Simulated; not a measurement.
Given:

```yaml
crystal:
  lattice:
    - [3.72219, 0.00000, 0.00000]
    - [-1.86109, 3.22351, 0.00000]
    - [0.00000, 0.00000, 6.12088]
  atoms:
    - { symbol: Zn, position: [0.33333, 0.66667, 0.00074] }
    - { symbol: Zn, position: [0.66667, 0.33333, 0.50074] }
    - { symbol: S, position: [0.33333, 0.66667, 0.37426] }
    - { symbol: S, position: [0.66667, 0.33333, 0.87426] }
```

Computed with r2SCAN with spin-orbit coupling, rigid bands (plane waves, PAW). Condition of this run: hydrostatic pressure of 4 GPa (compression positive) (the target of the relaxation). How the cell was made: cell and atoms relaxed with PBEsol, then loaded as said.

Task: What conductivity effective mass do dilute electrons have at 300 K?

Result: 0.23 (x), 0.23 (y), 0.193 (z) mₑ.

Task: Predict the hole conductivity mass (n e² τ/σ) at 300 K, by direction if it differs.

Result: 0.96 (x), 0.96 (y), 1.45 (z) mₑ.

Task: And the band gap?

Result: 3.07 eV at this level; semilocal functionals usually fall short of the measured gap.

Rigid bands, one relaxation time for all states, no polarons. Geometry: cell and atoms relaxed with PBEsol.

ZnS under load (space group P6_3mc) is not the form stable at room temperature and pressure; it is a metastable, high-pressure, high- or low-temperature or hypothetical form.
